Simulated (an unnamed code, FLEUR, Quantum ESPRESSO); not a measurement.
**One structure in several programs: LuAu2 (I4/mmm, 3 atoms in the cell)**

Self-consistent single point.

```
LuAu2
1.0
   -1.82247     1.82247     4.44871
    1.82247    -1.82247     4.44871
    1.82247     1.82247    -4.44871
Lu Au
1 2
Direct
  0.00000   0.00000   0.00000
  0.66394   0.66394   0.00000
  0.33606   0.33606   0.00000
```

Shared settings, as the unnamed code writes them: kpoints.mp_grid.grid = 10 10 10; scf.occupations.method = gaussian; scf.occupations.width = 0.2 eV. Potentials and cutoffs stand in the table.

```csv
code,model,pressure (GPa),largest force (eV/Å),cutoff
Quantum ESPRESSO,"LDA (PZ), PSlibrary PAW (LDA) pseudopotentials",-7.95,0.025,50 Ry
unnamed code,"LDA (PW92), PAW files made with PBE",-6.56,0.052,default
FLEUR,"LDA (Perdew-Zunger), all-electron FLAPW (FLEUR), scalar-relativistic valence",–,0.066,Kmax 3.9 1/bohr
```

A dash marks a value that a program does not give, or that is left out as unsure.

On the unnamed code's run: spin-orbit coupling is off.

The spread over the programs that give each value: pressure within 1.39 GPa; size of the largest force within 0.041 eV/Å. The sizes hide a difference in sign: the forces on the Au atoms lie along the c axis, and Quantum ESPRESSO's point the opposite way to those of the unnamed code and FLEUR. Its Lu potential keeps the 4f shell in the core, while the other two programs treat it as valence.

FLEUR treats all electrons, but the usual bases taken here (sphere radii, linearisation, local orbitals, empty states) were not tested for convergence, so the values are no reference for the others. The unnamed code's pressure is given at a fixed set of plane waves, as the other plane-wave codes print theirs; with its correction for the finite basis it is -6.51 GPa. The same LDA comes in different parametrisations, which differ slightly.

The starting cell comes from a database of computed structures (which also holds hypothetical and non-ambient phases and stackings), without a prior relaxation at this level.

Keys are those of the unnamed code.
